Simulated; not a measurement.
**Response to strain in PbSe**

Base system: PbSe in the rock salt structure (space group Fm-3m, No. 225; a = 6.2178 Å). Axes: x, y, z lie along the cube axes.

Strains are applied to the cell and any free atomic positions relax; under biaxial strain the out-of-plane vector relaxes too.

Method: PBE (plane waves to 420 eV, PAW, scalar-relativistic without spin-orbit coupling).

Notes on the quantities. pressure: mean of the normal stresses, compression positive; energy relative to the base: free energy F.

```json
[
 {"variant": "base", "pressure": "-0.01 GPa", "band gap": "0.43 eV", "energy relative to the base": "0 meV/atom", "volume per atom": "30.05 Å³"},
 {"variant": "biaxial strain −2.44 %, plane normal [001], relaxed out of plane", "pressure": "(withheld)", "band gap": "0.27 eV", "energy relative to the base": "+15 meV/atom", "volume per atom": "28.75 Å³"},
 {"variant": "biaxial strain +4.78 %, plane normal [110], relaxed out of plane", "pressure": "-2.37 GPa", "band gap": "0.22 eV", "energy relative to the base": "+34 meV/atom", "volume per atom": "31.93 Å³"},
 {"variant": "isotropic strain +0.73 %", "pressure": "-0.98 GPa", "band gap": "0.49 eV", "energy relative to the base": "(withheld)", "volume per atom": "30.71 Å³"},
 {"variant": "isotropic strain +0.93 %", "pressure": "-1.22 GPa", "band gap": "0.51 eV", "energy relative to the base": "+3.3 meV/atom", "volume per atom": "30.89 Å³"},
 {"variant": "uniaxial strain ε_xx = −3.85 %", "pressure": "2.22 GPa", "band gap": "0.27 eV", "energy relative to the base": "+19 meV/atom", "volume per atom": "28.89 Å³"},
 {"variant": "uniaxial strain ε_yy = −4.33 %", "pressure": "2.57 GPa", "band gap": "0.24 eV", "energy relative to the base": "+25 meV/atom", "volume per atom": "28.75 Å³"},
 {"variant": "uniaxial strain ε_zz = +1.87 %", "pressure": "-0.79 GPa", "band gap": "0.48 eV", "energy relative to the base": "+3.5 meV/atom", "volume per atom": "30.61 Å³"},
 {"variant": "uniaxial strain ε_zz = +3.59 %", "pressure": "-1.38 GPa", "band gap": "0.50 eV", "energy relative to the base": "+12 meV/atom", "volume per atom": "31.13 Å³"},
 {"variant": "tensor shear ε_yz = +2.21 %", "pressure": "-0.01 GPa", "band gap": "0.23 eV", "energy relative to the base": "(withheld)", "volume per atom": "30.03 Å³"}
]
```

Q: Complete the table.

A: 
- biaxial strain −2.44 %, plane normal [001], relaxed out of plane, pressure: 2.39 GPa
- isotropic strain +0.73 %, energy relative to the base: +2.1 meV/atom
- tensor shear ε_yz = +2.21 %, energy relative to the base: +3.2 meV/atom

A biaxial case was relaxed in a doubled cell and then solved in the primitive one. Spin-orbit coupling, left out here, shifts the band edges of PbSe strongly, so the gaps and their trend with strain hold for scalar-relativistic PBE only. Whether these cells are dynamically stable was not tested.

The program is a first-principles code.
